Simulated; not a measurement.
Starting structure for Pt on monolayer 1H WS2, one in a 3x3 cell, started at the site 'over W at depth 1.6 Å'.

Host crystal: monolayer 1H WS2, with a band gap (PBE, scalar-relativistic without spin-orbit coupling).

```xyz
28
Lattice="9.5622 0.0000 0.0000 -4.7811 8.2811 0.0000 0.0000 0.0000 22.5000" Properties=species:S:1:pos:R:3 pbc="T T T"
W      0.0000     1.8402    11.2500
W     -1.5937     4.6006    11.2500
W     -3.1874     7.3610    11.2500
W      3.1874     1.8402    11.2500
W      1.5937     4.6006    11.2500
W      0.0000     7.3610    11.2500
W      6.3748     1.8402    11.2500
W      4.7811     4.6006    11.2500
W      3.1874     7.3610    11.2500
S      1.5937     0.9201    12.8212
S      0.0000     3.6805    12.8212
S     -1.5937     6.4409    12.8212
S      4.7811     0.9201    12.8212
S      3.1874     3.6805    12.8212
S      1.5937     6.4409    12.8212
S      7.9685     0.9201    12.8212
S      6.3748     3.6805    12.8212
S      4.7811     6.4409    12.8212
S      1.5937     0.9201     9.6788
S      0.0000     3.6805     9.6788
S     -1.5937     6.4409     9.6788
S      4.7811     0.9201     9.6788
S      3.1874     3.6805     9.6788
S      1.5937     6.4409     9.6788
S      7.9685     0.9201     9.6788
S      6.3748     3.6805     9.6788
S      4.7811     6.4409     9.6788
Pt     0.0000     1.8402    14.4812
```

Level of theory: PBE (plane waves to 420 eV, PAW).

Set-up: 28 atoms; mesh 2x2x1; 0.01 eV smearing; dipole correction on; 1 atoms held, the rest relaxed; held to the part of the start's symmetry that mesh and held atoms allow; spin-polarised, no spin-orbit, no U, no dispersion correction. Held atoms (counted from 1): 5.

### Question
Which atoms move most when this structure relaxes, how far, and what energy is gained?

### Answer
the energy falls by 0.56 eV. The run ends with a moment of 0.0 μB a cell. At the end it is bonded to 3 S + W. In PBE it is, or lies within 0.03 eV of, the lowest of the starts that converged. Moves over a fifth of the largest (Å, atoms counted from 1):

| atom | Δx | Δy | Δz |
|---|---|---|---|
| Pt28 | -0.01 | -0.01 | -0.42 |
| S16 | -0.13 | -0.08 | 0.06 |
| S10 | 0.11 | -0.08 | 0.06 |
| S11 | -0.01 | 0.13 | 0.06 |

Path of the relaxation:

```json
[
 {"step": "1", "E − E_final (eV)": "0.557", "largest force component (eV/Å)": "1.555"},
 {"step": "2", "E − E_final (eV)": "0.233", "largest force component (eV/Å)": "1.357"},
 {"step": "3", "E − E_final (eV)": "0.023", "largest force component (eV/Å)": "0.450"},
 {"step": "5", "E − E_final (eV)": "0.003", "largest force component (eV/Å)": "0.187"},
 {"step": "6", "E − E_final (eV)": "0.000", "largest force component (eV/Å)": "0.013"},
 {"step": "7", "E − E_final (eV)": "0.000", "largest force component (eV/Å)": "0.013"}
]
```
